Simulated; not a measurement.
## Electron-phonon data for Au (P6_3/mmc)

Input:

```
CELL_PARAMETERS angstrom
      1.43408    -2.48394     0.00000
      1.43408     2.48394     0.00000
      0.00000     0.00000     4.77405
ATOMIC_POSITIONS crystal
  Au 0.66665 0.33335 0.25000
  Au 0.33335 0.66665 0.75000
```

Level of theory: PBEsol, DFPT electron-phonon coupling, linearised Boltzmann equation (plane waves, PAW, scalar-relativistic). How the cell was made: relaxed with this functional, without spin-orbit coupling.

The resistivity at 300 K is 2.8 (x), 2.9 (y), 3.1 (z) μΩ·cm, the resistivity at 77 K is 0.60 (x), 0.60 (y), 0.64 (z) μΩ·cm and the electron mean free path at 300 K (weighted by the current that each state carries) comes out as 29 nm. The resistivity times mean free path for one path shared by all states (from the Fermi surface's area) comes out as 8.2 (x), 8.2 (y), 8.6 (z) ×10⁻¹⁶ Ω·m² and the electron-phonon coupling λ is 0.20. The transport coupling λ_tr is 0.192 (x), 0.193 (y), 0.20 (z) and the logarithmic mean phonon energy comes out as 8.9 meV. The density of states at the Fermi level is 0.30 states/(eV·spin·cell) and the drude plasma energy is 8.8 eV.

A metal at this level (no band gap). Only scattering by harmonic phonons is included (no impurities, grain boundaries, electron-electron scattering or thermal expansion). Spin-orbit coupling is left out, which matters with elements this heavy. The self-energy correction of the phonons between q points moved λ by about 2 %. The squared frequency of the phonon mode least converged on the k mesh is uncertain by about 13 %. The run warned that the eigensolver left some states short of its tolerance. Halving the electron mesh (32x32x20) moves the resistivity by up to 4 % at 300 K, the mean free path by up to 5 %, the coupling by up to 5 %. Smearing 0.20 eV; phonons on a 6x6x3 q mesh, which this run doesn't test and which matters most at low temperature.

Au (P6_3/mmc) is not the form stable at room temperature and pressure; it is a metastable, high-pressure, high- or low-temperature or hypothetical form.
